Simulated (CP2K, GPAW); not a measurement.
A GPAW input for a self-consistent single point of Lu (P-1, 2 atoms in the cell) (DFT PBE, plane waves, GPAW PAW datasets PBE (gpaw-data 1.0.1)):

```python
from ase import Atoms
from ase.units import GPa
from gpaw import GPAW

atoms = Atoms(['Lu', 'Lu'],
              cell=[[3.447689, 0.000000, 0.000000],
                    [-1.723844, 2.985787, 0.000000],
                    [0.000000, 0.000000, 5.337158]],
              scaled_positions=[[0.333422, 0.665609, 0.251564],
                                [0.666578, 0.334391, 0.748436]],
              pbc=True)

calc = GPAW(mode={'name': 'pw', 'ecut': 850},
            xc='PBE',
            kpts={'size': (7, 7, 4), 'gamma': True},
            occupations={'name': 'fermi-dirac', 'width': 0.1},
            nbands=-8,
            convergence={'density': 1e-05, 'energy': 1e-05},
            symmetry={'symmorphic': False, 'tolerance': 0.0005},
            maxiter=150)

atoms.calc = calc

energy = atoms.get_potential_energy()
print('Energy (eV):', round(energy, 6))
forces = atoms.get_forces()
print('Forces (eV/Ang):')
print(forces.round(5))
stress = atoms.get_stress()
print('Stress (GPa, Voigt):', (stress / GPa).round(4))
```

Problem. Give the CP2K input for the same structure, mesh, smearing and functional.

Solution. One input that does it (others would too):

```
&GLOBAL
  PROJECT bulk
  RUN_TYPE ENERGY_FORCE
  PRINT_LEVEL LOW
&END GLOBAL
&FORCE_EVAL
  METHOD Quickstep
  STRESS_TENSOR ANALYTICAL
  &DFT
    BASIS_SET_FILE_NAME BASIS_MOLOPT_UCL
    POTENTIAL_FILE_NAME GTH_POTENTIALS
    &QS
      METHOD GPW
      EPS_DEFAULT 1E-10
    &END QS
    &MGRID
      CUTOFF 500
      REL_CUTOFF 60
      NGRIDS 5
    &END MGRID
    &SCF
      SCF_GUESS ATOMIC
      EPS_SCF 1E-7
      MAX_SCF 100
      ADDED_MOS 9
      &DIAGONALIZATION
        ALGORITHM STANDARD
      &END DIAGONALIZATION
      &MIXING
        METHOD BROYDEN_MIXING
        ALPHA 0.3
        NBUFFER 12
      &END MIXING
      &SMEAR ON
        METHOD FERMI_DIRAC
        ELECTRONIC_TEMPERATURE [K] 1160.45
      &END SMEAR
    &END SCF
    &KPOINTS
      SCHEME MONKHORST-PACK 7 7 4
      GAMMA_CENTERED T
    &END KPOINTS
    &XC
      &XC_FUNCTIONAL PBE
      &END XC_FUNCTIONAL
    &END XC
    &PRINT
      &MO
        EIGENVALUES T
        OCCUPATION_NUMBERS T
        NDIGITS 8
        FILENAME mo
        &EACH
          QS_SCF 0
        &END EACH
        ADD_LAST NUMERIC
      &END MO
      &MULLIKEN OFF
      &END MULLIKEN
    &END PRINT
  &END DFT
  &SUBSYS
    &CELL
      A 3.44768900 0.00000000 0.00000000
      B -1.72384400 2.98578700 0.00000000
      C 0.00000000 0.00000000 5.33715800
      PERIODIC XYZ
    &END CELL
    &COORD
      SCALED
      Lu       0.33342200     0.66560900     0.25156400
      Lu       0.66657800     0.33439100     0.74843600
    &END COORD
    &KIND Lu
      BASIS_SET DZVP-MOLOPT-SR-GTH-q25
      POTENTIAL GTH-PBE-q25
    &END KIND
  &END SUBSYS
  &PRINT
    &FORCES ON
    &END FORCES
    &STRESS_TENSOR ON
    &END STRESS_TENSOR
  &END PRINT
&END FORCE_EVAL
```

Basis, cutoffs, solver keys and any potentials are the target program's own. This input uses DFT PBE, GPW, DZVP-MOLOPT-SR-GTH basis, GTH-PBE potentials (GTH_POTENTIALS).

The starting cell comes from a database of computed structures (which also holds hypothetical and non-ambient phases and stackings), without a prior relaxation at this level. Its atoms were displaced at random from the sites of space group no. 194. For this run, on top of that: lattice scaled by 0.98.
